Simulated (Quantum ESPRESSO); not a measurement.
# Short convergence ladders for the (100) slab of FeS2 (cut from a parent of space group no. 58; 6 atoms in the cell)

```xyz
6
Lattice="5.3803 0.0000 0.0000 0.0000 3.3676 0.0000 0.0000 0.0000 17.9747" Properties=species:S:1:pos:R:3 pbc="T T T"
Fe     2.6902     1.6838     7.8843
Fe     0.0000     0.0000    10.0904
S      4.7249     1.6838     7.0000
S      0.6554     1.6838     8.7685
S      3.3456     0.0000     9.2062
S      2.0347     0.0000    10.9747
```

Base method: PBE, PseudoDojo standard norm-conserving (PBE) pseudopotentials (plane waves; Quantum ESPRESSO).

Base settings: ecutwfc = 90 Ry; occupations = smearing; smearing = fermi-dirac; degauss = 0.0036749 Ry; potentials = {Fe: Fe.upf, S: S.upf}; K_POINTS = automatic 2 3 1 0 0 0; conv_thr = 1e-10 Ry; mixing_beta = 0.4.

The count of work is k-points × plane waves × bands × iterations; it is no time. Core times come from one kind of shared machine, to one figure; runs under 30 s give none.

**The vacuum**

The mesh stays at the base's, so the ladder's end is converged at best in this setting alone.

Only quantities that move along the ladder and can be compared are tabulated.

```tsv
vacuum between outermost atoms (Å)	free energy less the last step's (meV/atom)	largest difference of a force vector from the last step's (eV/Å)	count of work / last	core time / last (rough)
3.0	-35.65	0.141	0.21	0.1
5.0	-1.16	0.075	0.28	0.2
7.0	0.09	0.011	0.32	0.3
14.0	0.00	0.000	0.50	0.4
30.0	0.00	0.000	1.0	1
```

Smallest vacuum between outermost atoms (Å) that holds the free energy within 1 meV/atom of the last step, with all finer ones: 7.0, at 0.32 of the last step's count of work and about 0.3 of the last step's time; the step before is off by 1.2 meV/atom.

Smallest vacuum between outermost atoms (Å) that holds the forces within 0.02 eV/Å of the last step, with all finer ones: 7.0, at 0.32 of the last step's count of work and about 0.3 of the last step's time; the step before is off by 0.075 eV/Å.

**The k-point mesh**

Only quantities that move along the ladder and can be compared are tabulated.

```csv
K_POINTS,free energy less the last step's (meV/atom),largest difference of a force vector from the last step's (eV/Å),count of work / last,core time / last (rough)
automatic 1 2 1 0 0 0,92.07,1.852,0.13,0.1
automatic 2 3 1 0 0 0,1.17,0.402,0.24,0.3
automatic 3 4 1 0 0 0,0.69,0.229,0.48,0.8
automatic 4 5 1 0 0 0,2.27,0.147,0.60,0.8
automatic 5 8 1 0 0 0,0.00,0.000,1.0,1
```

Coarsest K_POINTS that holds the free energy within 5 meV/atom of the last step, with all finer ones: automatic 2 3 1 0 0 0, at 0.24 of the last step's count of work and about 0.3 of the last step's time; the step before is off by 92 meV/atom.

Coarsest K_POINTS that holds the forces within 0.02 eV/Å: not settled: the last two steps still differ by 0.15 eV/Å, over half the tolerance, so the ladder does not show it.

**The plane-wave cutoff**

The mesh stays at the base's, so the ladder's end is converged at best in this setting alone.

Only quantities that move along the ladder and can be compared are tabulated.

```csv
ecutwfc,free energy less the last step's (meV/atom),largest difference of a force vector from the last step's (eV/Å),count of work / last,core time / last (rough)
45 Ry,6032.94,0.368,0.15,0.1
63 Ry,399.72,0.105,0.53,0.5
90 Ry,0.40,0.000,0.51,0.7
135 Ry,0.00,0.000,1.0,1
```

Coarsest ecutwfc that holds the forces within 0.02 eV/Å of the last step, with all finer ones: 90 Ry; the step before is off by 0.10 eV/Å.

Coarsest ecutwfc that holds the free energy within 2 meV/atom of the last step, with all finer ones: 90 Ry; the step before is off by 400 meV/atom.

On the base run: the starting cell comes from a database of computed structures (which also holds hypothetical and non-ambient phases and stackings), without a prior relaxation at this level. The slab is cut from that crystal, and its faces are unrelaxed. Its lattice was rescaled by up to half a per cent. Spin polarisation is off, so a magnetic state, if there is one, cannot be reached. In the base run, forces exceed 1 eV/Å. Without a gap this mesh is coarse (it stands for a supercell whose shortest in-plane vector is 10 Å).
